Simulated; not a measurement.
# A computed series for Lu: pressure series

The reference is Lu in the hcp (Mg type) structure (space group P6_3/mmc, No. 194; a = 3.445 Å, c = 5.349 Å).

Cell and atoms are relaxed at each pressure.

Method: plane-wave PAW DFT at the PBEsol level (unnamed code 420 eV), no spin-orbit coupling.

```csv
pressure (GPa),volume per atom (Å³/atom)
-2,28.689
0,27.490
0.3,27.329
0.7,27.120
1.5,26.724
3,26.039
5,25.229
7.5,?
10,23.538
```

**Question.** Fit the third-order Birch–Murnaghan form P(V) = (3B₀/2)[(V₀/V)^(7/3) − (V₀/V)^(5/3)]·[1 + (3/4)(B₀′ − 4)((V₀/V)^(2/3) − 1)] (squares taken in P) to the rows shown and predict the withheld row.

**Answer.** Least squares on the printed values gives V₀ = 27.494 Å³/atom, B₀ = 50.6 GPa, B₀′ = 3.2; this predicts 24.326 Å³/atom, and the run gives 24.337 Å³/atom, 0.011 higher.

Load acts through the strain it causes; cell and atoms are relaxed under it. No phonon test of stability was made. No other phases were tried under pressure.
